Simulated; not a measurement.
## Zr on the Si site (alpha quartz host)

Computed with PBE, PAW (plane waves to 420 eV). A supercell of 243 sites (3×3×3 repeats of a cell of 9 atoms) was used; the energies come from a Γ-point sampling of its zone. Site at the start: the Si site. Finite-size correction: monopole term and site-potential alignment. Dielectric constants: PBE linear response of the host. Host gap at this level: 5.68 eV. A cell of this size leaves errors of a few tenths of an eV. PBE underestimates the host's gap, which shifts levels and can delocalise carriers. Spin–orbit coupling is left out. Each state is the lowest found from its start.

Formation energies E_f are given with the Fermi level at the valence-band maximum. Chemical conditions: O-rich (Δμ(Si) = -8.33 eV, Δμ(Zr) = -10.26 eV, bounded by monoclinic ZrO2; only phases computed here count, gases as isolated molecules at 0 K); Si-rich (Δμ(Si) = 0.00 eV, Δμ(Zr) = -2.00 eV, bounded by ZrSi2 (Cmcm); only phases computed here count, gases as isolated molecules at 0 K). Reference phases: Si: silicon, Zr: hcp Zr.

Charges with a result: +1, 0, −1. Others weren't obtained, and one of them could lie lower, also by skipping a charge.

```json
[
 {"charge": "+1*", "moment (μB)": "quenched", "point group": "–", "largest move off a lattice site (Å)": "0.44", "image correction with alignment (eV)": "–", "E_f, O-rich (eV)": "–", "E_f, Si-rich (eV)": "–"},
 {"charge": "0", "moment (μB)": "not spin-polarised", "point group": "C2", "largest move off a lattice site (Å)": "0.44", "image correction with alignment (eV)": "0.00", "E_f, O-rich (eV)": "1.16", "E_f, Si-rich (eV)": "1.22"},
 {"charge": "−1*", "moment (μB)": "quenched", "point group": "–", "largest move off a lattice site (Å)": "0.43", "image correction with alignment (eV)": "–", "E_f, O-rich (eV)": "–", "E_f, Si-rich (eV)": "–"}
]
```

* At this level the carrier isn't localised at the defect: at charge +1 holes occupy the valence band; at charge −1 electrons occupy the conduction band. Such a state is shallow or no state of the defect, and this cell gives it no level.

Point groups are those of the whole cell at tolerances of 0.03 and 0.1 Å ("near" where only the looser one holds); none is given for unsettled states.

Starting moments that weren't kept: charge +1 began with 1 μB and ended with 0.0; charge −1 began with 1 μB and ended with 0.0.

Flagged in the runs: a doubtful potential alignment, a host whose relaxation on this sampling wasn't shown to rest, a strain field that reaches the edge of the cell, zone-centre sampling.

All states together cost around 2.5 core-hours (rough).
